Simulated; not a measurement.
Functionals compared on a constructed model of the (0001) surface of hcp Co, ferromagnetic, from a spin-polarised start, a pseudomorphic layer of Mn in the host's stacking (bottom of the slab: a bare face, its two planes held), in the program (plane waves, PAW). The structure was relaxed with PBE; the other rows are single points on it. Cutoff 420 eV.

Model: 7-atom slab, 12.4 Å thick at the start with caps and adatoms (thin: gaps and levels are the slab's own), 17x17x1 mesh, Fermi-Dirac 0.1 eV, dipole correction, 2 atoms held, the rest relaxed; held to the start's symmetry, so lower structures may exist; spin-polarised, with the Mn moment started against those of Co and ending so (about -0.8 μB on Mn, 1.1 to 1.8 μB on each Co), about 8.4 μB a cell in all; orders that need a larger cell were not tried, no spin-orbit, no U. In PBE it is, or lies within 0.01 eV a 1x1 cell of, the lowest of the 2 structures of its composition computed so far; subsurface sites and larger cells were not tried. These notes are the PBE run's.

| functional | work function of the top face (eV) | magnetic moment of the cell (μB) | rough cost of the single point |
|---|---|---|---|
| PBE | 5.25 | 8.42 | – |
| RPBE | 5.10 | 8.37 | roughly 2.3 core-minutes |

The program is a code for electronic structure.
